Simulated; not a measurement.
Input:

End structure of I on the 1x1 (0001) surface of hcp Co, ferromagnetic, one in a 1x1 cell, started at the site 'top Co':

```xyz
5
Lattice="2.4929 0.0000 0.0000 -1.2465 2.1589 0.0000 0.0000 0.0000 25.5000" Properties=species:S:1:pos:R:3 pbc="T T T"
Co     1.2465     0.7196     9.7630
Co     0.0000     1.4393    11.7164
Co     1.2465     0.7196    13.7828
Co     0.0000     1.4393    15.7365
I      0.0000     1.4393    18.8860
```

Model: 5-atom slab, 6.0 Å thick at the start under the adsorbate (thin: gaps and levels are the slab's own), 14x14x1 mesh, Fermi-Dirac 0.1 eV, dipole correction, 2 atoms held, the rest relaxed; held to the start's symmetry, so lower structures may exist; spin-polarised, no spin-orbit, no U, no dispersion correction. At the end I stands 3.15 Å from the nearest Co, longer than a normal Co–I bond, and the I atoms are only 2.49 Å apart: a hypothetical, strongly compressed full layer. In PBE it is, or lies within 0.03 eV of, the lowest of the starts that converged.

A negative adsorption energy means that the adsorbate is more stable on the surface than in its reference.

**Question.** Predict the change of the work function from PBE.

**Answer.** -2.12 eV

**Question.** Estimate the adsorption energy against ½ I2(g) that PBE returns for this input.

**Answer.** 5.72 eV

**Question.** Give the work function of the top face at the level PBE.

**Answer.** 2.86 eV
